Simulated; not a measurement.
# Pressure series in LiNbO3

The reference is LiNbO3 (space group R-3c, No. 167; a = 5.1823 Å, c = 13.6476 Å (hexagonal axes)). This is the paraelectric high-temperature phase, held here by symmetry; at room temperature LiNbO3 is ferroelectric (R3c).

Cell and atoms are relaxed at each pressure.

Calculations: PBEsol, PAW, 420 eV (no spin-orbit coupling).

```csv
case,band gap,width of the top valence band,lattice parameter a
base,2.55 eV,0.37 eV,5.182 Å
pressure −2 GPa,2.51 eV,0.36 eV,[?]
pressure −1 GPa,2.53 eV,0.37 eV,[?]
pressure 0.3 GPa,2.56 eV,0.37 eV,[?]
pressure 0.7 GPa,2.57 eV,0.37 eV,5.174 Å
pressure 1.5 GPa,2.58 eV,0.37 eV,5.165 Å
pressure 3 GPa,2.61 eV,0.37 eV,5.149 Å
pressure 5 GPa,2.65 eV,0.38 eV,5.130 Å
pressure 7.5 GPa,2.67 eV,0.41 eV,5.107 Å
pressure 10 GPa,2.69 eV,0.43 eV,5.086 Å
```

Problem. Fill in the withheld entries from the trend.

Solution. 
- pressure −2 GPa, lattice parameter a: 5.207 Å
- pressure −1 GPa, lattice parameter a: 5.194 Å
- pressure 0.3 GPa, lattice parameter a: 5.180 Å

Load acts through the strain it causes; cell and atoms are relaxed under it. Stability against distortions was not tested. No other phases were tried under pressure.
